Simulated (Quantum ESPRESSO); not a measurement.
Checking a run of Quantum ESPRESSO on LaSe (Fm-3m, 2 atoms in the cell). The aim is a self-consistent single point with DFT, PBEsol, plane waves, GBRV 1.5 ultrasoft (PBESOL) pseudopotentials.

Input as run:

```fortran
&control
    calculation = 'scf'
    prefix = 'run'
    outdir = './work'
    pseudo_dir = './'
    verbosity = 'high'
    tprnfor = .true.
    tstress = .true.
/
&system
    ibrav = 0
    nat = 2
    ntyp = 2
    ecutwfc = 40
    occupations = 'smearing'
    smearing = 'cold'
    degauss = 0.0073499
/
&electrons
    conv_thr = 1e-10
    mixing_beta = 0.3
/
ATOMIC_SPECIES
Se    78.9710  se_pbesol_v1.uspp.F.UPF
La   138.9055  la_pbesol_v1.uspp.F.UPF
ATOMIC_POSITIONS alat
Se    0.7071067812    0.7071067812    0.7071067812
La    0.0000000000    0.0000000000    0.0000000000
K_POINTS automatic
5 5 5  0 0 0
CELL_PARAMETERS angstrom
   0.0000000000     3.0220000000     3.0220000000
   3.0220000000     0.0000000000     3.0220000000
   3.0220000000     3.0220000000     0.0000000000
```

Output (repeated stretches shortened):

```
     Message from routine setup:
     using ibrav=0 with symmetry is DISCOURAGED, use correct ibrav instead
     G-vector sticks info
     --------------------
     sticks:   dense  smooth     PW     G-vecs:    dense   smooth      PW
   [... lines left out ...]

     48 Sym. Ops., with inversion, found

   Cartesian axes

     site n.     atom                  positions (alat units)
         1        Se     tau(   1) = (   0.7071068   0.7071068   0.7071068  )
         2        La     tau(   2) = (   0.0000000   0.0000000   0.0000000  )

   Crystallographic axes

     site n.     atom                  positions (cryst. coord.)
         1        Se     tau(   1) = (  0.5000000  0.5000000  0.5000000  )
         2        La     tau(   2) = (  0.0000000  0.0000000  0.0000000  )

     number of k points=    10  Marzari-Vanderbilt smearing, width (Ry)=  0.0073
                       cart. coord. in units 2pi/alat
        k(    1) = (   0.0000000   0.0000000   0.0000000), wk =   0.0160000
        k(    2) = (   0.1414214   0.1414214  -0.1414214), wk =   0.1280000
        k(    3) = (   0.2828427   0.2828427  -0.2828427), wk =   0.1280000
   [... 7 lines left out ...]

     Dense  grid:    12675 G-vectors     FFT dimensions: (  36,  36,  36)

     Initial potential from superposition of free atoms

     starting charge      16.9705, renormalised to      17.0000

     negative rho (up, down):  7.444E-02 0.000E+00
     Self-consistent Calculation

     iteration #  1     ecut=    40.00 Ry     beta= 0.30

---- Real-time Memory Report at c_bands before calling an iterative solver
           160 MiB given to the printing process from OS
            27 MiB allocation reported by mallinfo(arena+hblkhd)
------------------

     Threshold (ethr) on eigenvalues was too large:
     Diagonalizing with lowered threshold

---- Real-time Memory Report at c_bands before calling an iterative solver
           164 MiB given to the printing process from OS
   [... lines left out ...]
            38 MiB allocation reported by mallinfo(arena+hblkhd)
------------------

     negative rho (up, down):  4.993E-02 0.000E+00

     total energy              =    -145.79068851 Ry
     estimated scf accuracy    <          3.3E-10 Ry

     iteration # 16     ecut=    40.00 Ry     beta= 0.30

---- Real-time Memory Report at c_bands before calling an iterative solver
           172 MiB given to the printing process from OS
            38 MiB allocation reported by mallinfo(arena+hblkhd)
------------------

     negative rho (up, down):  4.993E-02 0.000E+00
     End of self-consistent calculation

     the Fermi energy is    11.2669 ev

!    total energy              =    -145.79068851 Ry
     estimated scf accuracy    <          3.1E-11 Ry
     smearing contrib. (-TS)   =      -0.00044598 Ry
     internal energy E=F+TS    =    -145.79024253 Ry

     convergence has been achieved in  16 iterations

     negative rho (up, down):  4.993E-02 0.000E+00

     Forces acting on atoms (cartesian axes, Ry/au):

     atom    1 type  1   force =     0.00000000    0.00000000    0.00000000
     atom    2 type  2   force =    -0.00000000    0.00000000    0.00000000

     Total force =     0.000000     Total SCF correction =     0.000000

     negative rho (up, down):  4.993E-02 0.000E+00
          total   stress  (Ry/bohr**3)                   (kbar)     P=       -8.94
  -0.00006080  -0.00000000  -0.00000000           -8.94       -0.00       -0.00
  -0.00000000  -0.00006080  -0.00000000           -0.00       -8.94       -0.00
  -0.00000000  -0.00000000  -0.00006080           -0.00       -0.00       -8.94

   JOB DONE.
```

Task: Is anything amiss in this input, and did it matter?

Result: The results can be used. The input holds a density cutoff or grid that is too coarse, which can do harm: the charge density holds wave vectors up to twice those of the orbitals (four times the energy cutoff), and augmentation charges need more still. Here it did none. The run converged in 16 iterations, and against the sound input the free energy is nearly the same (within 1 meV/atom) and the pressure stays at -0.89 GPa.

The sound input it was made from differs as follows (other fixes are possible):
```diff
+    ecutrho = 200
```

With that input, the run converged in 15 iterations: free energy E − TS -1983.5835 eV; Fermi level (on the code's own zero) 11.27 eV; pressure -0.89 GPa (DFT, PBEsol, plane waves, GBRV 1.5 ultrasoft (PBESOL) pseudopotentials).

On the sound input: the starting cell comes from a database of published, mostly measured structures (it also holds non-ambient and calculated ones), without a prior relaxation at this level.
